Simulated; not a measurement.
Start of a relaxation of (Ge,Sn) alloy cell SnGe (diamond start), prepared with a machine-learned potential:

```yaml
crystal:
  lattice:
    - [-1.27500, 6.77908, 6.77908]
    - [5.50408, 0.00000, 5.50409]
    - [5.50409, 5.50409, 0.00000]
  atoms:
    - { symbol: Ge, position: [0.00172, 0.99943, 0.99943] }
    - { symbol: Ge, position: [0.00172, 0.99943, 0.49943] }
    - { symbol: Ge, position: [0.00172, 0.49943, 0.99943] }
    - { symbol: Ge, position: [0.00172, 0.49943, 0.49943] }
    - { symbol: Sn, position: [0.43868, 0.02044, 0.02044] }
    - { symbol: Sn, position: [0.43868, 0.02044, 0.52044] }
    - { symbol: Sn, position: [0.43868, 0.52044, 0.02044] }
    - { symbol: Sn, position: [0.43868, 0.52044, 0.52044] }
    - { symbol: Ge, position: [0.12328, 0.12557, 0.12557] }
    - { symbol: Ge, position: [0.12328, 0.12557, 0.62557] }
    - { symbol: Ge, position: [0.12328, 0.62557, 0.12557] }
    - { symbol: Ge, position: [0.12328, 0.62557, 0.62557] }
    - { symbol: Sn, position: [0.68632, 0.10456, 0.10456] }
    - { symbol: Sn, position: [0.68632, 0.10456, 0.60456] }
    - { symbol: Sn, position: [0.68632, 0.60456, 0.10456] }
    - { symbol: Sn, position: [0.68632, 0.60456, 0.60456] }
```

All values below come from PBE (plane waves to 420 eV, PAW). No spin–orbit coupling. Its k-point mesh 4×4×4, Fermi–Dirac width 0.01 eV.

Held fixed: nothing of the cell; free forces relaxed under 0.03 eV/Å.

Question: What does it relax into, and how much energy is released?

Answer: The energy falls by 2.610 eV, and the end has space group R-3m, which the start had and the run cannot lower.

```yaml
crystal:
  lattice:
    - [-0.10895, 6.29468, 6.29468]
    - [6.18573, 0.00000, 6.18573]
    - [6.18573, 6.18573, 0.00000]
  atoms:
    - { symbol: Ge, position: [0.01257, 0.99581, 0.99581] }
    - { symbol: Ge, position: [0.01257, 0.99581, 0.49581] }
    - { symbol: Ge, position: [0.01257, 0.49581, 0.99581] }
    - { symbol: Ge, position: [0.01257, 0.49581, 0.49581] }
    - { symbol: Sn, position: [0.47968, 0.00677, 0.00677] }
    - { symbol: Sn, position: [0.47968, 0.00677, 0.50677] }
    - { symbol: Sn, position: [0.47968, 0.50677, 0.00677] }
    - { symbol: Sn, position: [0.47968, 0.50677, 0.50677] }
    - { symbol: Ge, position: [0.11243, 0.12919, 0.12919] }
    - { symbol: Ge, position: [0.11243, 0.12919, 0.62919] }
    - { symbol: Ge, position: [0.11243, 0.62919, 0.12919] }
    - { symbol: Ge, position: [0.11243, 0.62919, 0.62919] }
    - { symbol: Sn, position: [0.64532, 0.11823, 0.11823] }
    - { symbol: Sn, position: [0.64532, 0.11823, 0.61823] }
    - { symbol: Sn, position: [0.64532, 0.61823, 0.11823] }
    - { symbol: Sn, position: [0.64532, 0.61823, 0.61823] }
```
